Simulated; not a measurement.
Input:

End structure of the (11-21) surface of hexagonal La2O3 in its 1x1 cell (cut with top plane La + O, bottom plane La + O), outermost plane spacing 0.20 Å in the ideal cut (in the relaxation 4 La–O bonds formed; 4 La–O bonds broke):

```
CELL_PARAMETERS angstrom
      6.82542     0.00000     0.00000
      3.41271     6.49364     0.00000
      0.00000     0.00000    29.00000
ATOMIC_POSITIONS crystal
  O  0.75064 0.28518 0.28469
  La 0.09018 0.25372 0.29706
  O  0.44693 0.16001 0.32758
  La 0.85564 0.94138 0.32323
  O  0.23662 0.86009 0.31727
  O  0.04696 0.56195 0.32834
  La 0.44620 0.48942 0.33265
  O  0.96989 0.20810 0.37322
  La 0.36433 0.97836 0.39197
  O  0.75840 0.87742 0.39417
  O  0.53617 0.60157 0.40340
  La 0.92538 0.51483 0.41365
  O  0.33471 0.27952 0.44292
  La 0.81431 0.06312 0.45533
  O  0.19255 0.94947 0.46036
  O  0.98266 0.69636 0.47626
  La 0.37040 0.58742 0.48144
  O  0.81585 0.36819 0.50004
  La 0.26128 0.14912 0.51857
  O  0.64902 0.04016 0.52374
  O  0.43913 0.78707 0.53964
  La 0.81738 0.67342 0.54468
  O  0.29697 0.45704 0.55707
  La 0.70640 0.22172 0.58633
  O  0.09561 0.13495 0.59661
  O  0.87334 0.85914 0.60582
  La 0.26740 0.75818 0.60803
  O  0.66186 0.52845 0.62677
  La 0.18558 0.24710 0.66735
  O  0.58478 0.17458 0.67167
  O  0.39514 0.87643 0.68273
  La 0.77611 0.79517 0.67677
  O  0.18482 0.57652 0.67242
  La 0.54158 0.48280 0.70294
  O  0.88111 0.45137 0.71530
```

Model: 35-atom slab, La14O21, 12.6 Å thick at the start, 4x4x1 mesh, Fermi-Dirac 0.025 eV, dipole correction, all atoms relaxed; no symmetry held; no spin, no spin-orbit, no U.

Estimate the electron affinity (the ionisation potential less the bulk band gap) that PBE returns for this input.

0.49 eV

Predict the ionisation potential (bulk valence edge below the top vacuum level) from PBE.

4.33 eV

What is the computed gap of the slab on its k-mesh (PBE)?

2.90 eV

Give the surface energy (mean of both faces) at the level PBE.

0.92 J/m^2
